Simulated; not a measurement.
# Migration barriers: Al vacancy in AlIr (Pm-3m), neutral cell

System: Al vacancy in AlIr (Pm-3m) (neutral cell). Calculation: PBE, PAW (plane waves to 420 eV).

Cell of 54 host sites held at the relaxed PBE lattice; a 2×2×2 k-point mesh shifted by half a step; Fermi-Dirac width 0.10 eV, spin-restricted; finite-size errors left in. No zero-point or tunnelling terms. Spin-orbit coupling is left out. Forms of the defect that were not tried may lie lower.

Barriers: single points on a 3×3×3 k-point mesh shifted by half a step at the bands' geometries (they differ from the bands' own by up to 0.39 eV, and are uncertain by about as much).

| Route | Start site over the lowest site run (eV) | Hop (Å) | Forward barrier (eV) | Backward barrier (eV) | Neighbours at the start | Neighbours at the saddle | Saddle order | Forward, on the band's own sampling (eV) |
|---|---|---|---|---|---|---|---|---|
| a nearby Al atom hops onto the vacant site | 0.00 | 2.89 | 2.36 | 2.36 | 4 Al at 3.01, Al at 3.14; 4 Ir at 2.58, 4 Ir at 2.64 Å | 4 Ir at 2.32 Å | not checked, on a symmetry element | 2.32 |
| Ir moves across to the other sublattice, leaving an antisite beside a new vacancy | 0.00 | 2.23 | 3.14 | 0.81 | 4 Al at 2.58, 3 Al at 2.60; 6 Ir at 3.02 Å | 3 Al at 2.53, 2 Al at 3.08, Al at 3.09; 3 Ir at 2.63, 3 Ir at 3.27 Å | not checked, on a symmetry element | 2.75 |

Paths come from climbing-image nudged elastic band runs. Of the routes that converged and passed our checks, the lowest saddle point lies 2.36 eV above the lowest of the sites run (a nearby Al atom hops onto the vacant site); other sites, such as split forms, and other routes may lie lower. A band can be held on a symmetry element, so unchecked saddle points there may be too high.

The whole set of runs took about 1.8 core-hours (a rough figure).
